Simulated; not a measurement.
Most stable of the computed structures of the (111)B surface of zinc-blende ZnSe (Se plane on top) against the chemical potentials. Δμ(H) counts from half an H2 molecule at 0 K; Δμ(Zn) runs from -1.43 eV (Se-rich) to 0 (Zn-rich), a span set by the bulk's formation energy. Candidates: 2x2 with 2 H on 4 top atoms; 2x2 Zn adatom at H3; 2x2 Se vacancy; Zn trimer, 2x2 (2 Se–Zn bonds formed; like top atoms buckled by 0.9 Å); 2x2 Zn adatom at T1; 2x2 with 1 H on 4 top atoms [spin start, no net moment]; 2x2 Se adatom at T1; 2x2 Zn adatom at T4; relaxed from the ideal Se-terminated 1x1; H on every top atom (like top atoms buckled by 0.8 Å); 2x2 with 3 H on 4 top atoms [spin start, no net moment]. Reservoirs: Zn: hcp Zn, Se: trigonal Se. These are constructed structures in small cells; real faces may alloy, dewet or reconstruct in larger ones, and not all known structures of the face are among them. Slabs of about 14 Å with all that they carry, Fermi-Dirac smearing of 0.025 eV. Bottom of the slabs: H caps. Relaxed from the named starts with such symmetry as they have, on meshes of like density; energies extrapolated to zero smearing; no spin-orbit coupling, no U. Spin-polarised runs, if any, are marked in brackets, and their order is one that fits the cell; the others ran without spin.

The numbers are results of PBE (plane waves to 420 eV, PAW), not measurements.

```
Δμ(H) (eV)            Δμ(Zn) = -1.43 eV            Δμ(Zn) = -1.07 eV  Δμ(Zn) = -0.71 eV            Δμ(Zn) = -0.36 eV  Δμ(Zn) = 0.00 eV
----------  ---------------------------  ---------------------------  -----------------  ---------------------------  ----------------
-2.0                     2x2 Se vacancy                          ___     2x2 Se vacancy               2x2 Se vacancy    2x2 Se vacancy
-1.5                     2x2 Se vacancy               2x2 Se vacancy     2x2 Se vacancy               2x2 Se vacancy    2x2 Se vacancy
-1.0                     2x2 Se vacancy               2x2 Se vacancy     2x2 Se vacancy                          ___    2x2 Se vacancy
-0.5        2x2 with 2 H on 4 top atoms               2x2 Se vacancy     2x2 Se vacancy               2x2 Se vacancy    2x2 Se vacancy
0.0         2x2 with 2 H on 4 top atoms  2x2 with 2 H on 4 top atoms                ___  2x2 with 2 H on 4 top atoms    2x2 Se vacancy
```

**Question.** Complete the blanks.

**Answer.** 
- -2.0, Δμ(Zn) = -1.07 eV: 2x2 Se vacancy
- -1.0, Δμ(Zn) = -0.36 eV: 2x2 Se vacancy
- 0.0, Δμ(Zn) = -0.71 eV: 2x2 with 2 H on 4 top atoms
